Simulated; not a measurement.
**How far PBE and PBEsol part for Tm**

Consider Tm in the hcp (Mg type) structure (space group P6_3/mmc, No. 194; a = 3.668 Å, c = 5.969 Å; ferromagnetic).

(Cell as relaxed with PBE.)

Levels (PAW): PBE (420 eV, scalar-relativistic without spin-orbit coupling); PBEsol (420 eV, no spin-orbit coupling).

Each level relaxes its own structure.

```
quantity                       PBE         PBEsol
-------------------  -------------  -------------
volume per atom           34.78 Å³       31.38 Å³
lattice parameter a       366.8 pm       353.6 pm
lattice parameter c       596.9 pm       579.8 pm
magnetic state       ferromagnetic  ferromagnetic
largest site moment        1.18 μB        1.19 μB
```

PBE's volume per atom lies 10.8 % above PBEsol's; PBE's lattice parameter a lies 13.2 pm above PBEsol's (3.7 %); PBE's lattice parameter c lies 17.1 pm above PBEsol's (3.0 %); the two agree on the magnetic state. Neither level is exact; PBEsol is the comparison here, not a measurement.

Other magnetic orders, which the real material may have, were not ruled out. Open 4f shells without U are poorly described, and the f state was not checked. The site moments are spin only and, at both levels, fall well short of the spin moment of real, trivalent Tm, so these cells do not represent the real metal's 4f state. Whether these cells are dynamically stable was not tested.
